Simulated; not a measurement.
Relaxation of the outer planes of the (0001) surface of hcp Co, ferromagnetic in its 1x1 cell, outermost plane spacing 2.02 Å in the ideal cut.

Method: PBE (plane waves to 420 eV, PAW).

Model: 14-atom slab, 26.2 Å thick at the start, 17x17x1 mesh, Fermi-Dirac 0.1 eV, dipole correction, all atoms relaxed; held to the start's symmetry, so lower structures may exist; spin-polarised, no spin-orbit, no U.

| plane | atoms | bulk spacing to the next (Å) | relaxed spacing (Å) | change (%) | rumpling (Å) |
|---|---|---|---|---|---|
| 1 | Co | 2.016 | [?] | [?] | 0.00 |
| 2 | Co | 2.016 | 2.048 | 1.5 | 0.00 |

Question: Some entries are withheld; supply them.

Answer: 
- 1, relaxed spacing (Å): 1.959
- 1, change (%): -2.8
